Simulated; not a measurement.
Worked sum: formation energy of AlP (CsCl type, Pm-3m) from the elements

This concerns the formation energy of AlP (CsCl type, Pm-3m) from the elements. Reaction: P (black phosphorus) + Al (fcc) → AlP (CsCl type). Negative: the products are lower in energy. The value is per atom of the solid.

AlP (CsCl type, Pm-3m), 2 atoms in the cell; this is a structure built by hand that this text hasn't matched to a measured one. Conventional cell: a = b = c = 3.0718 Å, α = β = γ = 90.00°.

Setting: static, neutral cells (PAW) whose structures rest at the PBE+D3(BJ) level. The program runs with its default PAW set. Other levels take these structures. The lattices are those relaxed with PBE+D3(BJ), so at other levels the solids can be strained, which adds to the spread.

Total energies of the cells in eV, at zero smearing width. They compare only within one column; the weights balance every element.

| cell | atoms | weight | PBE+D3(BJ) | LDA |
|---|---|---|---|---|
| AlP (CsCl type) | 2 | +4 | -1293.78774 | -1238.72794 |
| P (black phosphorus) | 4 | −1 | -3024.16021 | -2903.83067 |
| Al (fcc) | 1 | −4 | -537.84798 | -512.87901 |

PBE+D3(BJ): 4 × (-1293.78774) − (-3024.16021) − 4 × (-537.84798) = 0.401 eV; dividing by 8 atoms gives 0.05 eV/atom.

LDA: 4 × (-1238.72794) − (-2903.83067) − 4 × (-512.87901) = 0.435 eV; dividing by 8 atoms gives 0.05 eV/atom.

What follows from the PBE+D3(BJ) value: A formula unit of AlP has 2 atoms, so it forms with 0.0501 × 2 = 0.100 eV.
